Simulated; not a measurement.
Base system: PbF₂ in the fluorite structure (space group Fm-3m, No. 225; a = 6.001 Å). Axes: x, y, z lie along the cube axes.

All numbers come from Kohn–Sham DFT with the PBE functional, run with PAW and 420 eV plane waves, without spin-orbit coupling.

Base values:

The shortest interatomic distance comes out as 2.598 Å.

It is then changed as follows: tensor shear ε_xy = −1.10 % (engineering shear γ = -0.0220), atoms relaxed at fixed cell.

Question: Estimate the effect on the shortest interatomic distance and largest internal atomic displacement.

Answer: The shortest interatomic distance decreases by 0.012 Å (2.598 Å → 2.586 Å); the largest internal atomic displacement is 0.012 Å.

The cells carry an imposed strain or load. Stability against distortions was not tested.
